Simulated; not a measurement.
Start from InHO2 (space group Pmn2_1, No. 31; a = 3.2918 Å, b = 4.5634 Å, c = 5.2942 Å).

Calculations: unnamed code, PBEsol, PAW, cutoff 420 eV, scalar-relativistic without spin-orbit coupling.

One change was made to it. Results:

The density rises by 0.032 g/cm³ (6.17 g/cm³ → 6.21 g/cm³); the shortest interatomic distance rises by 0.003 Å, from 1.067 Å to 1.070 Å.

Problem. Which of these changes matches the shifts?
A) pressure 3 GPa
B) pressure 5 GPa
C) pressure −1 GPa
D) pressure 0.7 GPa

Solution. D, pressure 0.7 GPa. For comparison, the density in the other runs: pressure 5 GPa gives 6.39 g/cm³; pressure −1 GPa gives 6.13 g/cm³; pressure 3 GPa gives 6.31 g/cm³.

Load acts through the strain it causes; cell and atoms are relaxed under it. No phonon test of stability was made. No other phases were tried under pressure.
